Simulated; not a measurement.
Take Sr in the fcc (Cu type) structure (space group Fm-3m, No. 225; a = 6.0289 Å) as the base.

(Cell as relaxed with PBE.)

Levels (PAW): PBE (420 eV, spin-orbit coupling left out); r2SCAN (500 eV, without spin-orbit coupling).

Each level relaxes its own structure.

```
quantity                  PBE  r2SCAN
-------------------  --------  ------
volume per atom      54.78 Å³     ___
lattice parameter a   6.029 Å     ___
band gap                 zero     ___
```

### Question
Given the PBE results, estimate those of r2SCAN.

### Answer

- volume per atom, r2SCAN: 56.74 Å³
- lattice parameter a, r2SCAN: 6.100 Å
- band gap, r2SCAN: zero

PBE's volume per atom lies 1.96 Å³ below r2SCAN's (3.5 %); PBE's lattice parameter a lies 0.071 Å below r2SCAN's (1.2 %); the two agree on the band gap. Neither level is exact; r2SCAN is the comparison here, not a measurement.

Whether these cells are dynamically stable was not tested.
